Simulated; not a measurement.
## Response to strain in YN

Base system: YN in the rock salt structure (space group Fm-3m, No. 225; a = 4.896 Å).

Strains are applied to the cell and any free atomic positions relax.

Level of theory: plane-wave PAW DFT at the r2SCAN level (unnamed code 500 eV), no spin-orbit coupling.

Notes on the quantities. energy relative to the base: free energy F.

```json
[
 {"isotropic strain (%)": "-3", "energy relative to the base (meV/atom)": "69.2"},
 {"isotropic strain (%)": "-2.5", "energy relative to the base (meV/atom)": "?"},
 {"isotropic strain (%)": "-2", "energy relative to the base (meV/atom)": "29.8"},
 {"isotropic strain (%)": "-1.5", "energy relative to the base (meV/atom)": "16.5"},
 {"isotropic strain (%)": "-1", "energy relative to the base (meV/atom)": "7.2"},
 {"isotropic strain (%)": "-0.5", "energy relative to the base (meV/atom)": "1.8"},
 {"isotropic strain (%)": "0", "energy relative to the base (meV/atom)": "0.0"}
]
```

Task: Fit ΔE = Aε² + Bε³ (ε in %) to the rows shown and predict the withheld row.

Result: Least squares on the printed values gives A = 6.97 and B = -0.24 meV/atom (largest residual 0.0 meV/atom); this predicts 47.3 meV/atom, and the run gives 47.3 meV/atom, in agreement.

Stability against distortions was not tested.
